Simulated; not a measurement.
```xyz
28
Lattice="4.4035 0.0000 0.0000 0.0000 6.2199 0.0000 0.0000 0.0000 31.6055" Properties=species:S:1:pos:R:3 pbc="T T T"
In     0.0000     0.1192     0.0538
P      2.2018     1.5630     0.0204
In     2.2018     3.2153     2.0456
P      0.0000     4.6964     2.0647
In     0.0000     0.0932     4.1155
P      2.2018     1.5942     4.0997
In     2.2018     3.1982     6.1643
P      0.0000     4.6999     6.1643
In     0.0000     0.0932     8.2131
P      2.2018     1.5942     8.2289
In     2.2018     3.2153    10.2830
P      0.0000     4.6964    10.2639
In     0.0000     0.1192    12.2748
P      2.2018     1.5630    12.3082
In     2.2018     2.9522    14.4857
Sb     0.0000     4.6803    14.5934
In     0.0000    -0.1410    17.0566
Sb     2.2018     1.5711    16.9979
In     2.2018     2.9673    19.4785
Sb     0.0000     4.6704    19.5141
In     0.0000    -0.1281    21.9671
Sb     2.2018     1.5752    21.9671
In     2.2018     2.9673    24.4556
Sb     0.0000     4.6704    24.4200
In     0.0000    -0.1410    26.8775
Sb     2.2018     1.5711    26.9362
In     2.2018     2.9522    29.4484
Sb     0.0000     4.6803    29.3408
```

Method: PBE (plane waves to 420 eV, PAW). Scalar-relativistic, without spin–orbit coupling; with elements this heavy it can move edges by tenths of an eV. Its k-point mesh 7×5×1, Fermi–Dirac width 0.01 eV.

This cell holds two materials in layers. Name them, and give its gap.

A (110) superlattice of 7 layers of InP and 7 of InSb (both in the zinc blende type), in-plane lattice that of AlSb; the cell holds In14P7Sb7; the substrate's cell, relaxed on its own mesh, departs from cubic by 0.1 %.
```
Quantity                                                                                           Value
-----------------------------------------------------------------------  -------------------------------
strain of bulk InP held on this lattice, in plane and along the normal   +4.51 and +4.38 %, then -2.38 %
strain of bulk InSb held on this lattice, in plane and along the normal  -6.16 and -6.27 %, then +5.68 %
PBE gap of the superlattice over the mesh and listed points off it                               0.14 eV
```
